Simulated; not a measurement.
Structure of molten Si$_{24}$O$_{49}$K$_{2}$ (periodic cell): The frame is taken from the liquid, at a set temperature of 3500 K (mean kinetic temperature of the stretch 3498 K), run with the CHGNet potential and a short-range wall. O atoms were pushed apart under 1.9 Å during the dynamics, to hinder bonds among them. The volume is set by the preparation, not predicted. It is a model cell: composition and starting density were chosen by hand, and all elements were melted together. Levels lie close to the Fermi energy in this frame, and no moments were tried. The stretch lasted under a few ps.

```
K2O49Si24
1.0
   10.48821     0.00000     0.00000
    0.00000    10.48821     0.00000
    0.00000     0.00000    10.48821
Si O K
24 49 2
Direct
  0.07402   0.77210   0.69092
  0.56332   0.10442   0.32102
  0.80116   0.88483   0.66392
  0.13868   0.66598   0.10981
  0.72595   0.68801   0.43041
  0.36068   0.21245   0.94343
  0.89926   0.28820   0.57862
  0.52191   0.31770   0.78197
  0.69968   0.89242   0.19380
  0.32925   0.69576   0.95873
  0.13119   0.08854   0.43091
  0.66825   0.93762   0.94920
  0.42329   0.54142   0.72954
  0.01015   0.93382   0.21569
  0.67717   0.11560   0.59160
  0.02601   0.39493   0.00802
  0.97685   0.49292   0.54907
  0.16564   0.18149   0.15653
  0.30651   0.91428   0.58400
  0.66682   0.21468   0.03748
  0.39728   0.96403   0.85471
  0.41307   0.70617   0.49243
  0.28835   0.47044   0.47595
  0.36662   0.20510   0.32681
  0.54270   0.19501   0.68753
  0.42753   0.08450   0.40327
  0.95465   0.92001   0.71451
  0.38982   0.31770   0.85355
  0.65375   0.94700   0.61389
  0.16996   0.82351   0.58572
  0.03609   0.29595   0.13223
  0.96966   0.40073   0.67585
  0.81326   0.78132   0.55661
  0.30731   0.08392   0.86536
  0.42096   0.91697   0.69754
  0.11163   0.31958   0.91034
  0.76342   0.23211   0.61889
  0.76985   0.88417   0.83069
  0.13329   0.02737   0.15432
  0.34813   0.36814   0.38272
  0.72552   0.76339   0.28548
  0.34049   0.44921   0.62863
  0.31285   0.85234   0.91352
  0.39805   0.84903   0.46125
  0.63999   0.32298   0.88245
  0.72120   0.08340   0.99877
  0.54789   0.46623   0.74081
  0.51152   0.15587   0.99533
  0.03656   0.16409   0.55440
  0.85856   0.91386   0.19051
  0.56996   0.67396   0.44016
  0.90124   0.47611   0.94947
  0.67953   0.80255   0.06860
  0.31205   0.69857   0.12319
  0.32418   0.21528   0.11410
  0.07298   0.78256   0.20378
  0.38059   0.60184   0.85846
  0.83756   0.39019   0.47245
  0.17571   0.67031   0.95632
  0.12929   0.49124   0.47258
  0.44087   0.68318   0.64967
  0.20903   0.18229   0.33446
  0.51309   0.23402   0.24919
  0.58542   0.98893   0.20749
  0.05602   0.51252   0.10913
  0.99048   0.64392   0.63021
  0.24902   0.04545   0.54523
  0.84923   0.60137   0.43570
  0.27514   0.64574   0.43395
  0.03501   0.98287   0.38235
  0.74999   0.28699   0.12585
  0.53490   0.94771   0.89517
  0.67390   0.12764   0.43833
  0.75451   0.51471   0.18650
  0.94518   0.12145   0.84667
```

Computed with PBE, scalar-relativistic without spin-orbit coupling (plane waves to 420 eV, PAW). Sampling: the zone centre alone; Fermi-Dirac width 0.1 eV; no spin polarisation. One k-point is coarse where levels lie close to the Fermi energy, as here: forces can move by some tenths of an eV/Å on a denser mesh.

Q: What static pressure (without the ions' kinetic part) does the frame have on this sampling and cutoff?

A: -2.01 GPa

Q: What forces act on the atoms?

A: 
```csv
atom,Fx,Fy,Fz
Si1,-4.64,-1.10,-0.93
Si2,2.26,-0.40,1.19
Si3,-0.62,-0.32,3.40
Si4,0.55,-1.47,-0.30
Si5,1.20,3.05,0.86
Si6,1.46,-6.14,5.84
Si7,2.28,0.26,-1.82
Si8,6.68,-0.97,-0.33
Si9,3.31,-6.20,1.27
Si10,-3.84,4.19,3.04
Si11,-1.91,-0.10,8.87
Si12,5.61,-2.50,-0.79
Si13,-1.32,3.39,-5.15
Si14,1.56,-2.32,2.55
Si15,-6.41,-2.33,1.59
Si16,-1.46,2.22,-1.28
Si17,0.24,4.80,-2.26
Si18,-2.58,3.23,-2.00
Si19,2.61,-2.43,-0.17
Si20,-6.30,3.14,-6.31
Si21,-1.95,-2.64,-4.42
Si22,2.73,-3.19,0.35
Si23,-4.06,3.52,1.96
Si24,2.69,5.68,0.24
O25,0.72,-1.35,-1.96
O26,0.19,0.24,-1.06
O27,1.19,-2.25,-2.00
O28,-2.18,4.53,-2.40
O29,2.91,4.63,0.55
O30,2.45,0.83,0.38
O31,2.87,-5.47,3.02
O32,-0.63,-2.25,-1.07
O33,-2.05,-0.51,-1.53
O34,-0.85,2.89,1.23
O35,-3.44,1.71,0.24
O36,1.63,-1.11,-0.69
O37,2.68,-0.52,2.92
O38,-2.01,0.80,0.89
O39,-1.73,0.42,-0.43
O40,0.82,-2.93,-1.23
O41,-0.76,0.52,2.13
O42,-0.94,0.57,-1.32
O43,0.59,-2.39,1.14
O44,-1.86,3.99,1.22
O45,1.23,-2.08,2.84
O46,2.64,-6.47,-1.51
O47,1.89,-1.06,-0.71
O48,-1.99,1.89,0.53
O49,-1.28,1.60,-1.98
O50,2.03,2.95,-0.31
O51,-0.87,-0.90,0.54
O52,0.88,-1.71,0.68
O53,-0.99,4.28,-3.42
O54,-0.06,-1.18,-0.26
O55,-4.69,-0.45,0.23
O56,-0.21,0.31,-1.45
O57,0.63,-1.09,1.58
O58,4.33,-1.40,1.35
O59,-3.14,-0.31,-1.06
O60,-2.61,-2.33,1.09
O61,-0.99,-1.94,-1.00
O62,-0.80,0.35,-2.89
O63,-0.97,-0.57,1.28
O64,-0.52,2.51,2.70
O65,2.86,5.47,1.97
O66,1.84,0.57,0.99
O67,-2.88,2.92,-2.77
O68,0.49,-1.10,-0.83
O69,4.78,-3.23,0.83
O70,-0.56,-1.21,-3.94
O71,1.49,1.40,3.04
O72,0.67,-0.45,0.54
O73,-1.64,-0.87,-3.42
K74,0.39,-0.03,-0.36
K75,0.37,0.42,0.25
```
(forces in eV/Å)
